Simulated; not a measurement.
# Pressure series in BAsO4

The parent structure is BAsO$_{4}$ (space group I-4, No. 82).

Space group I-4 (No. 82); a = 4.5107 Å, b = 4.5107 Å, c = 6.7987 Å, α = 90.00°, β = 90.00°, γ = 90.00°

| atom | site | symmetry | x | y | z |
|---|---|---|---|---|---|
| B | 2d | -4.. | 0.5000 | 0.0000 | 0.2500 |
| As | 2a | -4.. | 0.0000 | 0.0000 | 0.0000 |
| O | 8g | 1 | 0.3409 | 0.2235 | 0.3672 |
(The calculation used a cell of 6 atoms; values per cell refer to that cell.)

Cell and atoms are relaxed at each pressure.

All numbers come from PBEsol (PAW, no SOC).

Two rows of this table had their results exchanged by mistake.

```tsv
pressure	volume per atom (Å³)	shortest distance (Å)	band gap
pressure −1 GPa	11.77	1.473	4.57 eV
pressure 0.3 GPa	11.46	1.471	4.60 eV
pressure 0.7 GPa	11.37	1.470	4.61 eV
pressure 1.5 GPa	11.21	1.469	4.63 eV
pressure 3 GPa	10.20	1.461	4.69 eV
pressure 5 GPa	10.57	1.464	4.69 eV
pressure 7.5 GPa	10.91	1.467	4.65 eV
pressure 10 GPa	9.88	1.458	4.68 eV
```

Task: Which two?

Result: The rows for pressure 3 GPa and pressure 7.5 GPa: the volume has to fall steadily with pressure, so 10.91 Å³ belongs to pressure 3 GPa and 10.20 Å³ to pressure 7.5 GPa.

Load acts through the strain it causes; cell and atoms are relaxed under it. No phonon test of stability was made. No other phases were tried under pressure.
